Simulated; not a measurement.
Seebeck coefficient (μV/K, mean over directions) of n-type CaS (Fm-3m) against carrier density, PBEsol, rigid bands. Computed gap 2.16 eV; densities at which minority carriers matter at this gap, or further valleys turn the trend, are left out. Conductivity mass 0.41 mₑ (harmonic mean over directions), N_c = 2.6e19 cm⁻³ at 300 K.

```json
[
 {"electron density": "1e16 cm⁻³", "300 K": "___", "500 K": "-960"},
 {"electron density": "1e17 cm⁻³", "300 K": "___", "500 K": "-762"},
 {"electron density": "1e18 cm⁻³", "300 K": "-497", "500 K": "-564"},
 {"electron density": "3e18 cm⁻³", "300 K": "-403", "500 K": "-469"},
 {"electron density": "1e19 cm⁻³", "300 K": "-301", "500 K": "-366"},
 {"electron density": "3e19 cm⁻³", "300 K": "-212", "500 K": "___"},
 {"electron density": "1e20 cm⁻³", "300 K": "-126", "500 K": "-180"},
 {"electron density": "3e20 cm⁻³", "300 K": "-68", "500 K": "-107"},
 {"electron density": "1e21 cm⁻³", "300 K": "-32", "500 K": "-53"}
]
```

Task: What belongs in the gaps?

Result: 
- 1e16 cm⁻³, 300 K: -894
- 1e17 cm⁻³, 300 K: -695
- 3e19 cm⁻³, 500 K: -274

Rigid bands with a gap fixed in temperature, one relaxation time for all states, no polarons or phonon drag, and whether or not such doping can be reached. Spin-orbit coupling is left out.
